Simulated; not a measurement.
MgO under load (space group Fm-3m), PBE, rigid bands. Condition of this run: hydrostatic pressure of -3 GPa (compression positive) (the target of the relaxation). Band gap 4.54 eV, N_c = 5.15e18 cm⁻³ and N_v = 3.20e20 cm⁻³ at 300 K, conductivity masses of 0.350 mₑ (electrons) and 2.36 mₑ (holes). Take k_BT = 0.02585 eV.

**Question.** A film of it is 3 nm thick. Estimate the confinement energies in an infinite well.

**Answer.** ħ²π²/(2m t²) = 0.376 eV·nm²/(m/mₑ × t²) gives 119 meV for electrons and 17.7 meV for holes, so the gap would widen to about 4.68 eV. Finite barriers and nonparabolic bands lower this, and with several valleys or bands the heaviest mass along the normal sets the lowest level, not this average.

**Question.** What thermal injection velocity √(2k_BT/πm) limits a ballistic channel?

**Answer.** 9.09e6 cm/s for electrons and 3.50e6 cm/s for holes, a ratio of √(m_h/m_e) = 2.60, for dilute carriers.

**Question.** Find the intrinsic carrier density and the intrinsic Fermi level.

**Answer.** n_i = √(N_c N_v) exp(−E_g/2k_BT) = 4.06e19 × exp(−87.81) = 3.0e-19 cm⁻³. The level lies (k_BT/2) ln(N_v/N_c) = 53 meV from mid-gap (positive towards the conduction band). Each 0.1 eV added to the gap lowers n_i by a factor of 6.9.

Rigid bands with the computed gap; masses take one relaxation time for all states. Spin-orbit coupling is left out. Geometry: cell and atoms relaxed with PBEsol.
